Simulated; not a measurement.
LaAlO3 under load (space group P4/mmm: the strained cubic perovskite, without the octahedral tilts of the rhombohedral room-temperature phase), PBEsol with spin-orbit coupling, rigid bands. Condition of this run: biaxial stress xx = yy = -1 GPa (compression positive) (the target of the relaxation). Band gap 3.39 eV, N_c = 1.15e19 cm⁻³ and N_v = 3.25e20 cm⁻³ at 300 K, conductivity masses along y (a = (3.78, 0.00, 0.00) Å; b = (0.00, 3.78, 0.00) Å; c = (0.00, 0.00, 3.76) Å) of 0.532 mₑ (electrons) and 1.86 mₑ (holes). Take k_BT = 0.02585 eV.

### Question
What thermal injection velocity √(2k_BT/πm) limits a ballistic channel along the direction named?

### Answer
7.38e6 cm/s for electrons and 3.94e6 cm/s for holes, a ratio of √(m_h/m_e) = 1.87, for dilute carriers.

### Question
Find the intrinsic carrier density and the intrinsic Fermi level.

### Answer
n_i = √(N_c N_v) exp(−E_g/2k_BT) = 6.11e19 × exp(−65.57) = 2.0e-9 cm⁻³. The level lies (k_BT/2) ln(N_v/N_c) = 43 meV from mid-gap (positive towards the conduction band). Each 0.1 eV added to the gap lowers n_i by a factor of 6.9.

### Question
A film of it is 3 nm thick, with its normal along the direction named. Estimate the confinement energies in an infinite well.

### Answer
ħ²π²/(2m t²) = 0.376 eV·nm²/(m/mₑ × t²) gives 78.5 meV for electrons and 22.5 meV for holes, so the gap would widen to about 3.49 eV. Finite barriers and nonparabolic bands lower this, and with several valleys or bands the heaviest mass along the normal sets the lowest level, not this average.

Rigid bands with the computed gap, which PBEsol makes too small, so the real intrinsic density is lower by many orders of magnitude; masses take one relaxation time for all states.
